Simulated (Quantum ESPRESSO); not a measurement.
One base run on Sc3Nb (I4/mmm, 4 atoms in the cell) and variants with one to four settings moved

```cif
data_NbSc3
_chemical_formula_sum 'Sc3 Nb1'
_space_group_name_H-M_alt 'P 1'
_space_group_IT_number 1
_cell_length_a 5.45795
_cell_length_b 5.45795
_cell_length_c 5.45795
_cell_angle_alpha 131.779
_cell_angle_beta 131.779
_cell_angle_gamma 70.578
loop_
_space_group_symop_operation_xyz
  'x, y, z'
loop_
_atom_site_label
_atom_site_type_symbol
_atom_site_fract_x
_atom_site_fract_y
_atom_site_fract_z
_atom_site_occupancy
Sc1 Sc 0.75000 0.25000 0.50000 1
Sc2 Sc 0.25000 0.75000 0.50000 1
Sc3 Sc 0.50000 0.50000 0.00000 1
Nb1 Nb 0.00000 0.00000 0.00000 1
```

Base run A: LDA (PZ), PSlibrary PAW (LDA) pseudopotentials in Quantum ESPRESSO, self-consistent single point.

Its settings: ecutwfc = 55 Ry; ecutrho = 440 Ry; occupations = smearing; smearing = marzari-vanderbilt; degauss = 0.0099958 Ry; potentials = {Sc: Sc.pz-spn-kjpaw_psl.1.0.0.UPF, Nb: Nb.pz-spn-kjpaw_psl.1.0.0.UPF}; K_POINTS = automatic 6 6 6 0 0 0; conv_thr = 1e-10 Ry; mixing_beta = 0.4.

The starting cell comes from a database of computed structures (which also holds hypothetical and non-ambient phases and stackings), without a prior relaxation at this level. Spin polarisation is off. In the base run, with a pressure of about -7 GPa the cell is away from its equilibrium volume at this level.

ΔF is the free energy per atom less that of run A. A dash stands where there is no value to compare (another energy zero or no entropy term, no result, no spin, no clean gap, or a mesh too coarse for one). Total energies depend on the potentials, the functional and any Hubbard or dispersion term, so they are compared only between runs that share all of them.

Runs E sample the zone with one or two k-points, far too few for so small a cell.

Run A gave: pressure (GPa) -7.22; k-points 30; ending converged.

Runs:
- B: pseudopotentials: {Sc: Sc.pz-spn-kjpaw_psl.1.0.0.UPF, Nb: Nb.pz-spn-kjpaw_psl.1.0.0.UPF} → {Sc: Sc.pbe-spn-kjpaw_psl.1.0.0.UPF, Nb: Nb.pbe-spn-kjpaw_psl.1.0.0.UPF}; input_dft: default → pbesol [PBEsol]
- C: nbnd: default → 23
- D: ecutrho: 440 Ry → 660 Ry
- E: K_POINTS: automatic 6 6 6 0 0 0 → automatic 1 1 1 0 0 0
- F: ecutwfc: 55 Ry → 85 Ry; ecutrho: 440 Ry → default; pseudopotentials: {Sc: Sc.pz-spn-kjpaw_psl.1.0.0.UPF, Nb: Nb.pz-spn-kjpaw_psl.1.0.0.UPF} → {Sc: Sc.upf, Nb: Nb.upf}; input_dft: default → pz [LDA run on PseudoDojo fully relativistic norm-conserving potentials made for PBE]
- G: degauss: 0.0099958 Ry → 0.0073499 Ry; K_POINTS: automatic 6 6 6 0 0 0 → automatic 8 8 8 0 0 0
- H: ecutwfc: 55 Ry → 50 Ry; ecutrho: 440 Ry → 400 Ry
- I: tqr: default → true
- J: ecutwfc: 55 Ry → 50 Ry; ecutrho: 440 Ry → 400 Ry; pseudopotentials: {Sc: Sc.pz-spn-kjpaw_psl.1.0.0.UPF, Nb: Nb.pz-spn-kjpaw_psl.1.0.0.UPF} → {Sc: sc_lda_v1.uspp.F.UPF, Nb: nb_lda_v1.uspp.F.UPF}

Q: What does run F change against A?

A: The pressure goes from -7.22 to -6.09 GPa. Not all of this need come from the potentials: run A may not be converged in its plane-wave cutoff. No run raises that cutoff with the same potentials, but in run H lower cutoffs (50 and 400 Ry) raise the energy by 16.1 meV/atom and bring the pressure to -6.87 GPa.

| run | ΔF (meV/atom) | pressure (GPa) | k-points | ending |
|---|---|---|---|---|
| A | 0.00 | -7.22 | 30 | converged |
| B | – | -4.21 | 30 | converged |
| C | – | – | 30 | not converged |
| D | 0.00 | -7.22 | 30 | converged |
| E | -728.0 | -25.00 | 1 | converged |
| F | – | -6.09 | 30 | converged |
| G | 0.93 | -7.22 | 59 | converged |
| H | 16.1 | -6.87 | 30 | converged |
| I | 0.02 | -6.86 | 30 | converged |
| J | – | -6.46 | 30 | converged |
